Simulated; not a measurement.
Start of a relaxation of (InAs)7/(AgI)7 zinc blende (110) superlattice on AgI (AgI held in this type, which need not be the stable form):

```
CELL_PARAMETERS angstrom
      4.68640     0.00000     0.00000
      0.00000     6.62737     0.00000
      0.00000     0.00000    30.91508
ATOMIC_POSITIONS crystal
  In 0.00000 0.00000 0.00000
  As 0.50000 0.25000 0.00000
  In 0.50000 0.50000 0.06706
  As 0.00000 0.75000 0.06706
  In 0.00000 0.00000 0.13412
  As 0.50000 0.25000 0.13412
  In 0.50000 0.50000 0.20119
  As 0.00000 0.75000 0.20119
  In 0.00000 0.00000 0.26825
  As 0.50000 0.25000 0.26825
  In 0.50000 0.50000 0.33531
  As 0.00000 0.75000 0.33531
  In 0.00000 0.00000 0.40237
  As 0.50000 0.25000 0.40237
  Ag 0.50000 0.50000 0.47380
  I  0.00000 0.75000 0.47380
  Ag 0.00000 0.00000 0.54960
  I  0.50000 0.25000 0.54960
  Ag 0.50000 0.50000 0.62539
  I  0.00000 0.75000 0.62539
  Ag 0.00000 0.00000 0.70119
  I  0.50000 0.25000 0.70119
  Ag 0.50000 0.50000 0.77698
  I  0.00000 0.75000 0.77698
  Ag 0.00000 0.00000 0.85278
  I  0.50000 0.25000 0.85278
  Ag 0.50000 0.50000 0.92857
  I  0.00000 0.75000 0.92857
```

Level of theory: PBE (plane waves to 420 eV, PAW). No spin–orbit coupling. Its k-point mesh 7×5×1, Fermi–Dirac width 0.01 eV.

Held fixed: cell quantities a, b, angles; free forces relaxed under 0.02 eV/Å.

Task: What does it relax into, and how much energy is released?

Result: The energy falls by 0.968 eV, and the end has space group Pmm2, which the start had and the run cannot lower.

```
CELL_PARAMETERS angstrom
      4.68640     0.00000     0.00000
      0.00000     6.62737     0.00000
      0.00000     0.00000    31.26195
ATOMIC_POSITIONS crystal
  In 0.00000 0.02359 0.00665
  As 0.50000 0.23872 0.99691
  In 0.50000 0.48922 0.06508
  As 0.00000 0.72756 0.06627
  In 0.00000 0.99164 0.13393
  As 0.50000 0.23154 0.13356
  In 0.50000 0.49044 0.20119
  As 0.00000 0.72994 0.20119
  In 0.00000 0.99164 0.26844
  As 0.50000 0.23154 0.26881
  In 0.50000 0.48922 0.33730
  As 0.00000 0.72756 0.33610
  In 0.00000 0.02359 0.39572
  As 0.50000 0.23872 0.40546
  Ag 0.50000 0.47984 0.46945
  I  0.00000 0.75713 0.47646
  Ag 0.00000 0.01625 0.55117
  I  0.50000 0.26592 0.55138
  Ag 0.50000 0.51418 0.62635
  I  0.00000 0.76509 0.62607
  Ag 0.00000 0.01389 0.70119
  I  0.50000 0.26440 0.70119
  Ag 0.50000 0.51418 0.77603
  I  0.00000 0.76509 0.77630
  Ag 0.00000 0.01625 0.85121
  I  0.50000 0.26592 0.85099
  Ag 0.50000 0.47984 0.93293
  I  0.00000 0.75713 0.92591
```
